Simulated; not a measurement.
Consider the following.

```yaml
crystal:
  lattice:
    - [4.64527, 0.00000, 0.00000]
    - [0.00000, 4.64527, 0.00000]
    - [0.00000, 0.00000, 21.56940]
  atoms:
    - { symbol: Te, position: [0.25000, 0.75000, 0.34934] }
    - { symbol: Pb, position: [0.75000, 0.25000, 0.35496] }
    - { symbol: Te, position: [0.75000, 0.25000, 0.50000] }
    - { symbol: Pb, position: [0.25000, 0.75000, 0.50000] }
    - { symbol: Te, position: [0.25000, 0.75000, 0.65066] }
    - { symbol: Pb, position: [0.75000, 0.25000, 0.64504] }
```

No spin polarisation.

Calculations: DFT with PBE, PAW potentials and a 420 eV plane-wave cutoff, no SOC, earlier PAW set. k-mesh 7×7×1 (Γ-centred); smearing 0.05 eV (Fermi–Dirac). The cell is a slab with vacuum along z.

Q: Predict the band gap and gap character.

A: Band gap: 0.90 eV
Gap character: direct at X

With Pb and Te present, leaving out spin-orbit coupling can change the band edges. Whether these cells are dynamically stable was not tested. The cell was made from PbTe in the rock salt structure (space group Fm-3m, No. 225) by this change: a free-standing slab of 3 layers (6 atoms, 2 a layer) is cut normal to the z axis, with 15 Å of vacuum and the in-plane cell held at bulk.
